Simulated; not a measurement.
**HgSe: response to strain**

The reference is HgSe in the zinc blende structure (space group F-43m, No. 216).

```
CELL_PARAMETERS angstrom
      0.00000     3.12999     3.12999
      3.12999     0.00000     3.12999
      3.12999     3.12999     0.00000
ATOMIC_POSITIONS crystal
  Se 0.75000 0.75000 0.75000
  Hg 0.00000 0.00000 0.00000
```

Cartesian axes are those of the cell as printed.

Strains are applied to the cell and any free atomic positions relax; under biaxial strain the out-of-plane vector relaxes too; under stress the whole cell relaxes.

Levels (PAW): PBE (420 eV, no spin-orbit coupling); r2SCAN (500 eV, without spin-orbit coupling).

The base cell above is that of PBE; each level relaxes its own structures.

Notes on the quantities. energy relative to the base: free energy F.

```csv
case,"energy relative to the base, PBE","energy relative to the base, r2SCAN"
"biaxial strain −3.14 %, plane normal [001], relaxed out of plane",+7.2 meV/atom,+6.9 meV/atom
"biaxial strain −2.80 %, plane normal [001], relaxed out of plane",+5.7 meV/atom,+5.4 meV/atom
"biaxial strain −2.08 %, plane normal [001], relaxed out of plane",+3.1 meV/atom,___
"biaxial strain +0.48 %, plane normal [001], relaxed out of plane",+0.2 meV/atom,+0.1 meV/atom
"biaxial strain −0.24 %, plane normal [111], relaxed out of plane",+0.1 meV/atom,___
isotropic strain +2.47 %,+20 meV/atom,___
uniaxial strain ε_xx = −1.20 %,+0.7 meV/atom,+0.8 meV/atom
uniaxial strain ε_yy = −0.91 %,+0.4 meV/atom,___
uniaxial strain ε_yy = −0.71 %,+0.3 meV/atom,+0.3 meV/atom
uniaxial strain ε_zz = +3.72 %,+6.7 meV/atom,___
"uniaxial stress, 3 GPa tension along x",+28 meV/atom,+26 meV/atom
```

Question: Complete the table.

Answer: 
- biaxial strain −2.08 %, plane normal [001], relaxed out of plane, energy relative to the base, r2SCAN: +2.9 meV/atom
- biaxial strain −0.24 %, plane normal [111], relaxed out of plane, energy relative to the base, r2SCAN: +0.1 meV/atom
- isotropic strain +2.47 %, energy relative to the base, r2SCAN: +23 meV/atom
- uniaxial strain ε_yy = −0.91 %, energy relative to the base, r2SCAN: +0.5 meV/atom
- uniaxial strain ε_zz = +3.72 %, energy relative to the base, r2SCAN: +7.4 meV/atom

The two levels differ by at most about 2.8 meV/atom. They order the cases alike but for one clear swap: biaxial strain −3.14 % costs more than uniaxial strain +3.72 % in PBE, and less in r2SCAN.

A case with no gap was solved on a k-mesh chosen for an insulator, which is coarse for it. Stability under load was not tested beyond the relaxation. The final runs are not spin-polarised.
